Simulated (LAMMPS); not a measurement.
Impacts with the tilt varied (azimuth 22°, or 0° at normal incidence); first case: 8 independent impacts of a 1000 eV C atom on a fresh (001) slab of C (diamond structure) at 300 K, 0° from the normal (azimuth 0°), each followed for 6.6 ps in a slab 60 Å deep.

All values are model results, not measurements: classical MD, pair style tersoff/zbl, file SiC.tersoff.zbl, run in LAMMPS.

```csv
tilt (°),sputter yield,vacant sites below 4 Å,mean depth of stopped ions,reflected
0,0.1 ± 0.1 atoms/ion,4.9 ± 0.7,31 ± 6 Å,0 of 8
7,0.2 ± 0.1 atoms/ion,5.4 ± 0.4,26 ± 3 Å,0 of 10
65,0.9 ± 0.4 atoms/ion,3.9 ± 0.7,29 ± 5 Å,1 of 8
```

Caution: no electronic stopping, which lengthens ranges.

Caution (1 of the 3 rows): some ions came near the held bottom, so the tail is cut.

Caution: depths under zero lie above the old surface, the extra atoms can include the ion, and sites are counted after a short relaxation.

Caution: the (001) face starts bulk-cut, without dimer rows.

Errors shown are sampling errors alone.
